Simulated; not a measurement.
Surface energies

Each row is the mean of a relaxed slab's two faces; brackets name the reservoirs of atoms in excess. Values in J/m².

Plane-wave PAW calculations with the program, its PAW set soft_1, cutoff 420 eV. The structures are at rest with PBE, within the held lattices; other levels are single points on them. Neutral cells; Fermi-Dirac smearing of at most 0.10 eV in the solids, energies taken to zero width. The lattices are those relaxed with PBE, so at other levels the solids can be strained, which adds to the spread. A dispersion term (D3(BJ), or D4 for r2SCAN) was computed beside these levels and is taken off wherever the name lacks it. Space groups of crystals are read within 0.01 Å. Static lattices, no vibrational contributions. The structures are the rest points that the relaxations reached, not proven lowest. Spin-orbit coupling is left out. No correction for cell size. † marks rows with a model cell or a structure that isn't matched here to a measured phase.

```tsv
system	PBE	PBEsol	RPBE	LDA
Ta2GaC(0001), 8 atoms on 8 Å², ends Ta | Ga †	2.23	…	2.06	2.60
ScC(100), 8 atoms on 11 Å², ends C/Sc | C/Sc †	1.30	1.50	1.12	1.64
AlV2C(0001), 8 atoms on 7 Å², ends V | Al; no moments †	2.32	2.50	2.19	2.57
V(110), 9 atoms on 6 Å²	2.43	2.66	2.27	2.73
```

### Question
Complete the blanks.

### Answer

- Ta2GaC(0001), 8 atoms on 8 Å², ends Ta | Ga †, PBEsol: 2.48
